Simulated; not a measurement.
Defect migration in wurtzite GaN: N vacancy, charge state +1. The step: a nearby N atom hops onto the vacant site; the atom moves 3.20 Å along (-1.00, -0.99, 0.00) of the unit cell; the moving atom starts with neighbours Ga at 1.96, 2 Ga at 1.97, Ga at 1.98 Å and ends with Ga at 1.95, Ga at 1.97, 2 Ga at 1.98 Å. A PBE band (plane-wave PAW, one k-point at (0.125, 0.250, 0.250), 72 host sites, 89 SCF runs with any check of the saddle's order, static, without spin polarisation, no finite-size correction) gives a forward barrier of 3.60 eV. The program found a first-order saddle point. The charge state is imposed; whether it is stable for some Fermi level was not computed. Forms of the defect that were not tried may lie lower.

Single points at the band's start and saddle point can refine it. Rough cost of one point, in units of the band's mean SCF on the same machine:

```tsv
Level	Cost of one point
PBE, a 2×2×2 k-point mesh shifted by half a step along c	about 4
r2SCAN at 500 eV, one k-point at (0.125, 0.250, 0.250)	about 2
```

**Question.** Which of these move the barrier by more than 0.1 eV, and how far does each move it?

**Answer.** Only r2SCAN moves it by more than 0.1 eV. PBE, a 2×2×2 k-point mesh shifted by half a step along c: +0.05 eV; r2SCAN at 500 eV, one k-point at (0.125, 0.250, 0.250): +0.40 eV. Each functional is compared with PBE at the same k-points.

The program is a first-principles code.
